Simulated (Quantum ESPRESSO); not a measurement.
Checking a run of Quantum ESPRESSO on LaGaSi (I4_1md, 6 atoms in the cell). The aim is a self-consistent single point with DFT, PBEsol, plane waves, GBRV 1.5 ultrasoft (PBESOL) pseudopotentials.

Cell that was meant: a = 7.8061 Å, b = 7.8061 Å, c = 7.8061 Å, α = 46.15°, β = 32.18°, γ = 32.18°.

Part of the input:

```fortran
 degauss = 0.019992
/
&electrons
 conv_thr = 1.0d-1
/
ATOMIC_SPECIES
La   138.9055  la_pbesol_v1.uspp.F.UPF
```

The program printed (abridged):

```
     G-vector sticks info
     --------------------
     sticks:   dense  smooth     PW     G-vecs:    dense   smooth      PW
   [... lines left out ...]
        k(    2) = (  -0.1666667   0.0000000   0.0502060), wk =   0.0740741
        k(    3) = (  -0.3333333   0.0000000   0.1004120), wk =   0.0740741
   [... 27 lines left out ...]

     Dense  grid:    60525 G-vectors     FFT dimensions: (  80,  80,  80)

     Smooth grid:    43309 G-vectors     FFT dimensions: (  72,  72,  72)

     Initial potential from superposition of free atoms

     starting charge      65.9399, renormalised to      68.0000

     negative rho (up, down):  1.575E-01 0.000E+00
     Self-consistent Calculation

     iteration #  1     ecut=    50.00 Ry     beta= 0.70

     negative rho (up, down):  1.199E-01 0.000E+00

     total energy              =   -1049.69496088 Ry
     estimated scf accuracy    <       6.63113910 Ry

     iteration #  2     ecut=    50.00 Ry     beta= 0.70

     negative rho (up, down):  1.236E-01 0.000E+00

     total energy              =   -1052.88539694 Ry
     estimated scf accuracy    <       6.90250018 Ry

     iteration #  3     ecut=    50.00 Ry     beta= 0.70

     negative rho (up, down):  1.242E-01 0.000E+00

     total energy              =   -1053.75670597 Ry
     estimated scf accuracy    <       0.30729876 Ry

     iteration #  4     ecut=    50.00 Ry     beta= 0.70

     negative rho (up, down):  1.161E-01 0.000E+00
     End of self-consistent calculation

     the Fermi energy is    11.3177 ev

!    total energy              =   -1053.80549101 Ry
     estimated scf accuracy    <       0.01881544 Ry
     smearing contrib. (-TS)   =       0.00009232 Ry
     internal energy E=F+TS    =   -1053.80558333 Ry

     convergence has been achieved in   4 iterations

     negative rho (up, down):  1.161E-01 0.000E+00

     Forces acting on atoms (cartesian axes, Ry/au):

     atom    1 type  1   force =     0.00000000   -0.00000000    0.00031229
     atom    2 type  1   force =    -0.00000000    0.00000000    0.00031229
     atom    3 type  2   force =     0.00000000    0.00000000   -0.00353197
     atom    4 type  2   force =     0.00000000    0.00000000   -0.00353197
   [... lines left out ...]
     Total force =     0.006773     Total SCF correction =     0.008120
   [... lines left out ...]

     negative rho (up, down):  1.161E-01 0.000E+00
          total   stress  (Ry/bohr**3)                   (kbar)     P=     1257.86
   0.00853423   0.00000000   0.00000000         1255.43        0.00        0.00
   0.00000000   0.00853423  -0.00000000            0.00     1255.43       -0.00
   0.00000000  -0.00000000   0.00858378            0.00       -0.00     1262.72

   JOB DONE.
```

Q: Is anything amiss in this input, and did it matter?

A: The run is not sound. The fault is a convergence threshold that is too loose. A loop that stops early leaves an energy error of second order in the density error, but errors of first order in forces and stress. To fix it, tighten the threshold. The run converged in 4 iterations without an error; against the sound input the free energy rises by 37.1 meV/atom, the pressure goes from -2.65 to 125.8 GPa and the largest force goes from 0.110 to 0.091 eV/Å. The full log also holds: “SCF correction compared to forces is large: reduce conv_thr to get better values”.

An input that runs soundly differs in these lines (not the only fix; some lines may just follow from the change or write a value another way):
```diff
- conv_thr = 1.0d-1
+ conv_thr = 1.0d-10
```

With that input, the run converged in 13 iterations: free energy E − TS -14337.9769 eV; Fermi level (on the code's own zero) 11.35 eV; pressure -2.65 GPa; largest force (vector length) 0.110 eV/Å (DFT, PBEsol, plane waves, GBRV 1.5 ultrasoft (PBESOL) pseudopotentials).

On the sound input: the starting cell comes from a database of computed structures (which also holds hypothetical and non-ambient phases and stackings), without a prior relaxation at this level.
